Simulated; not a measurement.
Starting structure for a constructed model of the (111)A surface of zinc-blende GaAs, Ga-terminated, 2x2 Mg adatom at H3 (bottom of the slab: 3 H on 4 bottom sites).

```
CELL_PARAMETERS angstrom
      8.12558     0.00000     0.00000
     -4.06279     7.03696     0.00000
      0.00000     0.00000    30.00000
ATOMIC_POSITIONS crystal
  As 0.00000 0.00000 0.32304
  As 0.50000 0.00000 0.32304
  As 0.00000 0.50000 0.32304
  As 0.50000 0.50000 0.32304
  Ga 0.33333 0.16667 0.35068
  Ga 0.83333 0.16667 0.35068
  Ga 0.33333 0.66667 0.35068
  Ga 0.83333 0.66667 0.35068
  As 0.33333 0.16667 0.43361
  As 0.83333 0.16667 0.43361
  As 0.33333 0.66667 0.43361
  As 0.83333 0.66667 0.43361
  Ga 0.16667 0.33333 0.46126
  Ga 0.66667 0.33333 0.46126
  Ga 0.16667 0.83333 0.46126
  Ga 0.66667 0.83333 0.46126
  As 0.16667 0.33333 0.54419
  As 0.66667 0.33333 0.54419
  As 0.16667 0.83333 0.54419
  As 0.66667 0.83333 0.54419
  Ga 0.00000 0.00000 0.57183
  Ga 0.50000 0.00000 0.57183
  Ga 0.00000 0.50000 0.57183
  Ga 0.50000 0.50000 0.57183
  As 0.00000 0.00000 0.65476
  As 0.50000 0.00000 0.65476
  As 0.00000 0.50000 0.65476
  As 0.50000 0.50000 0.65476
  Ga 0.33333 0.16667 0.68241
  Ga 0.83333 0.16667 0.68241
  Ga 0.33333 0.66667 0.68241
  Ga 0.83333 0.66667 0.68241
  H  0.00000 0.00000 0.27104
  H  0.50000 0.00000 0.27104
  H  0.00000 0.50000 0.27104
  Mg 0.16667 0.33333 0.72896
```

These are PBE (plane waves to 420 eV, PAW) values and carry that method's errors.

Slab: 36 atoms, 13.7 Å thick at the start with caps and adatoms (thin: gaps and levels are the slab's own); k 3x3x1, smearing 0.025 eV, dipole-corrected; 8 atoms held, the rest relaxed; symmetry of the start imposed; spin-polarised, no spin-orbit, no U. Held atoms (counted from 1): 9, 10, 11, 12, 13, 14, 15, 16.

Problem. Which atoms move most when this structure relaxes, how far, and what energy is gained?

Solution. the energy falls by 1.30 eV. In PBE it is, or lies within 0.01 eV a 1x1 cell of, the lowest of the 2 structures of its composition computed so far; subsurface sites and larger cells were not tried. Moves over a fifth of the largest (Å, atoms counted from 1):

```
atom     Δx     Δy     Δz
----  -----  -----  -----
Ga32   0.03   0.01  -0.64
Ga30  -0.11  -0.07   0.51
As4    0.00   0.00  -0.35
Mg36  -0.04  -0.02   0.32
As26  -0.04  -0.02   0.21
H34    0.04   0.02   0.20
H33   -0.03   0.01   0.20
H35    0.00  -0.03   0.20
Ga5    0.00   0.18   0.00
Ga7    0.16  -0.09   0.00
Ga8   -0.16  -0.09  -0.01
As1    0.03  -0.02   0.17
As2   -0.02  -0.01   0.17
As3    0.00   0.03   0.17
As25  -0.13   0.07  -0.02
As27   0.00  -0.15  -0.02
Ga29  -0.08  -0.02   0.11
Ga31  -0.06  -0.06   0.11
```

Path of the relaxation:

```json
[
 {"step": "1", "E − E_final (eV)": "1.296"},
 {"step": "2", "E − E_final (eV)": "0.597"},
 {"step": "4", "E − E_final (eV)": "0.088"},
 {"step": "5", "E − E_final (eV)": "0.039"},
 {"step": "6", "E − E_final (eV)": "0.025"},
 {"step": "7", "E − E_final (eV)": "0.009"},
 {"step": "9", "E − E_final (eV)": "0.000"},
 {"step": "10", "E − E_final (eV)": "0.000"}
]
```
